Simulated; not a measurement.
Several settings converged on NbP (I4_1md, 4 atoms in the cell)

```
CELL_PARAMETERS angstrom
     -1.68330     1.68330     5.76881
      1.68330    -1.68330     5.76881
      1.68330     1.68330    -5.76881
ATOMIC_POSITIONS crystal
  Nb 0.74988 0.74988 0.00000
  Nb 0.49988 0.99988 0.50000
  P  0.33275 0.33275 0.00000
  P  0.08275 0.58275 0.50000
```

Base method: LDA (PW92), default PAW files made with PBE (plane waves).

Base settings: basis.ecutwfc = 420 eV; kpoints.mp_grid.grid = 10 10 10; hamiltonian.xc = lda; hamiltonian.pseudopotentials = {kind: paw} (the program's default PAW files); scf.occupations.method = gaussian; scf.occupations.width = 0.2 eV.

Core times come from one kind of shared machine, to one figure; runs under 30 s give none.

**Zone-centre phonons against the cutoff**

In this ladder: phonons.method = dfpt.

The mesh stays at the base's, so the ladder's end is converged at best in this setting alone.

Frequencies are those of the unrelaxed cell, without the LO-TO term of polar crystals.

Only quantities that move along the ladder and can be compared are tabulated.

```csv
basis.ecutwfc,highest zone-centre frequency (cm⁻¹),lowest optical frequency (cm⁻¹)
210 eV,353.4,163.2
295 eV,367.3,176.1
420 eV,365.6,175.8
505 eV,365.6,175.8
```

Coarsest basis.ecutwfc that holds the lowest optical frequency within 10 cm⁻¹ of the last step, with all finer ones: 295 eV; the step before is off by 13 cm⁻¹.

Coarsest basis.ecutwfc that holds the highest zone-centre frequency within 2 cm⁻¹ of the last step, with all finer ones: 295 eV; the step before is off by 12 cm⁻¹.

**Zone-centre phonons against the mesh**

In this ladder: phonons.method = dfpt.

Frequencies are those of the unrelaxed cell, without the LO-TO term of polar crystals.

Only quantities that move along the ladder and can be compared are tabulated.

```tsv
kpoints.mp_grid.grid	highest zone-centre frequency (cm⁻¹)	lowest optical frequency (cm⁻¹)	core time / last (rough)
4 4 4	364.4	169.7	0.10
6 6 6	363.1	174.9	0.2
9 9 9	365.4	175.7	0.6
11 11 11	365.7	175.9	1
```

Coarsest kpoints.mp_grid.grid that holds the lowest optical frequency within 5 cm⁻¹ of the last step, with all finer ones: 6 6 6, at about 0.2 of the last step's time; the step before is off by 6.3 cm⁻¹.

Coarsest kpoints.mp_grid.grid that holds the highest zone-centre frequency within 2 cm⁻¹ of the last step, with all finer ones: 9 9 9; the step before is off by 2.6 cm⁻¹.

**The force threshold of a relaxation**

On NbP (Imm2, 4 atoms in the cell): one atom moved by 0.15 angstrom.

In this ladder: relax = atoms.

The mesh stays at the base's, so the ladder's end is converged at best in this setting alone.

Only quantities that move along the ladder and can be compared are tabulated.

```tsv
relax.f_tol	largest force left (eV/Å)	relaxation steps	core time / last (rough)
0.2 eV/Å	0.0111	4	0.7
0.05 eV/Å	0.0110	4	0.7
0.02 eV/Å	0.0110	4	0.7
0.001 eV/Å	0.0000	6	1
```

The three looser thresholds all stop after 4 steps, with about 0.011 eV/Å left; only 0.001 eV/Å makes the relaxation go on, to 6 steps.

On the base run: the starting cell comes from a database of computed structures (which also holds hypothetical and non-ambient phases and stackings), without a prior relaxation at this level. Its lattice was rescaled by up to half a per cent. Spin polarisation is off. In the base run, with a pressure of about -12 GPa the cell is away from its equilibrium volume at this level.

Keys are those of the program.
